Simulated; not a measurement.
Structures of equal composition on the (100) surface of rock-salt TaC: a layer of Pt, one atom over each C; a layer of Pt, one atom over each Ta. The slabs share one bottom face, and each structure is named by its start. These are constructed structures in small cells; real faces may alloy, dewet or reconstruct in larger ones, and not all known structures of the face are among them. Slabs of about 14 Å with all that they carry, Fermi-Dirac smearing of 0.1 eV. Bottom of the slabs: a bare face, its two planes held. Relaxed from the named starts with such symmetry as they have, on meshes of like density; energies extrapolated to zero smearing; no spin-orbit coupling, no U. Spin-polarised runs, if any, are marked in brackets, and their order is one that fits the cell; the others ran without spin.

Host crystal: rock-salt TaC, a metal or without a clear band gap (PBE).

Computed with PBE (plane waves to 420 eV, PAW).

Question: Put the candidates in order of energy per 1x1 cell, lowest first, for PBE.

Answer: a layer of Pt, one atom over each C (0.000 eV), a layer of Pt, one atom over each Ta (0.689 eV)
